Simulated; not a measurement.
## Defect calculation: Nb on the Ge site in rutile GeO2

All values below come from PBE, PAW (plane waves to 420 eV). The supercell holds 72 host sites (2×2×3 repeats of the unit cell), with a 2×2×2 shifted k-point sampling for the final energies. Site at the start: the Ge site. Only charge +1 is given a correction for periodic images (point charge plus alignment at distant sites). Dielectric constants: PBE linear response of the host. A cell of this size leaves errors of a few tenths of an eV.  Spin–orbit coupling is left out. Each state is the lowest found from its start.

```csv
charge,moment (μB),largest move off a lattice site (Å),image correction with alignment (eV),above the lowest spin state (eV)
+2*,0.9,0.07,–,0.00
+1,not spin-polarised,0.07,0.31,0.00
0*,1.0,0.11,–,0.00
−1*,fractional,0.11,–,0.00
−1*,not spin-polarised,0.09,–,0.15
```

* At this level the carrier isn't localised at the defect: at charge +2 holes occupy the valence band; at charge 0 electrons occupy the conduction band; at charge −1 electrons occupy the conduction band. Such a state is shallow or no state of the defect, and this cell gives it no level. The shifted sampling also misses Γ, where the conduction band has its minimum, so the moments of these states and the 0.15 eV between the two at charge −1 depend on the cell and the sampling and aren't properties of an isolated defect.

Starting moments that weren't kept: charge −1 began with 2 μB and ended with 0.8.

Flagged in the runs: a doubtful potential alignment, a host whose relaxation on this sampling wasn't shown to rest, a strain field that reaches the edge of the cell.

All states together cost around 110 core-minutes (rough).
